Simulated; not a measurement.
# Planar faults of Ni

In-plane lattice held at the perfect crystal's; energies per fault against the perfect crystal. Materials are held in the type named, stable or not.

Computed with PBE (plane waves to 420 eV, PAW). Scalar-relativistic, without spin–orbit coupling.

```json
[
 {"fault": "extrinsic fault in 3C", "layers in the cell": "10", "energy (mJ/m²)": "145", "excess height (Å)": "+0.02"},
 {"fault": "E fault in 2H", "layers in the cell": "11", "energy (mJ/m²)": "-235", "excess height (Å)": "-0.02"},
 {"fault": "I1 fault in 2H", "layers in the cell": "12", "energy (mJ/m²)": "-85", "excess height (Å)": "0.00"},
 {"fault": "I2 fault in 2H", "layers in the cell": "14", "energy (mJ/m²)": "-160", "excess height (Å)": "-0.01"},
 {"fault": "intrinsic fault in 3C", "layers in the cell": "8", "energy (mJ/m²)": "150", "excess height (Å)": "+0.02"},
 {"fault": "twin boundary in 3C", "layers in the cell": "12", "energy (mJ/m²)": "75", "excess height (Å)": "+0.01"}
]
```
